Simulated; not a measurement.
**HfO2: response to strain**

The parent structure is HfO2 in the fluorite structure (space group Fm-3m, No. 225; a = 5.0976 Å). Axes: x, y, z lie along the cube axes.

Strains are applied to the cell and any free atomic positions relax; under biaxial strain the out-of-plane vector relaxes too.

The values are results of PBE, no SOC, not measurements.

Candidates:
(a) biaxial strain +3.00 %, plane normal [001], relaxed out of plane
(b) biaxial strain +0.50 %, plane normal [001], relaxed out of plane
(c) biaxial strain +2.50 %, plane normal [001], relaxed out of plane
(d) biaxial strain +2.00 %, plane normal [001], relaxed out of plane
(e) biaxial strain −2.50 %, plane normal [001], relaxed out of plane

Notes on the quantities. in-plane stress: mean in-plane stress (compression positive).

Task: Order them by in-plane stress, highest first.

Result: (e) biaxial strain −2.50 %, plane normal [001], relaxed out of plane (+16.6 GPa), (b) biaxial strain +0.50 %, plane normal [001], relaxed out of plane (-3.0 GPa), (d) biaxial strain +2.00 %, plane normal [001], relaxed out of plane (-11.3 GPa), (c) biaxial strain +2.50 %, plane normal [001], relaxed out of plane (-13.9 GPa), (a) biaxial strain +3.00 %, plane normal [001], relaxed out of plane (-16.4 GPa)

Whether these cells are dynamically stable was not tested. This is not the structure that HfO2 has at room temperature and ambient pressure.
